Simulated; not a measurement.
# fluorite: the defect Sr on the Ca site

All values below come from PBE, PAW (plane waves to 420 eV). The supercell holds 96 host sites (2×2×2 repeats of a cell of 12 atoms), with a 2×2×2 shifted k-point sampling for the final energies. Site at the start: the Ca site. Energies of charged states are corrected for periodic images (point charge plus alignment at distant sites). Dielectric constants: PBE linear response of the host. Finite-size and sampling errors can reach tenths of an eV here.  Spin–orbit coupling is left out. Each state is the lowest found from its start.

Charges with a result: +1, 0, −1. Others weren't obtained, and one of them could lie lower, also by skipping a charge.

```json
[
 {"charge": "+1*", "moment (μB)": "fractional", "point group": "–", "largest move off a lattice site (Å)": "0.09", "image correction with alignment (eV)": "–"},
 {"charge": "0", "moment (μB)": "not spin-polarised", "point group": "Oh", "largest move off a lattice site (Å)": "0.08", "image correction with alignment (eV)": "0.00"},
 {"charge": "−1*", "moment (μB)": "quenched", "point group": "–", "largest move off a lattice site (Å)": "0.09", "image correction with alignment (eV)": "–"}
]
```

* At this level the carrier isn't localised at the defect: at charge +1 holes occupy the valence band; at charge −1 electrons occupy the conduction band. Such a state is shallow or no state of the defect, and this cell gives it no level.

Point groups are those of the whole cell at tolerances of 0.03 and 0.1 Å ("near" where only the looser one holds); none is given for unsettled states.

Starting moments that weren't kept: charge −1 began with 1 μB and ended with 0.0.

All states together cost around 6 core-hours (rough).
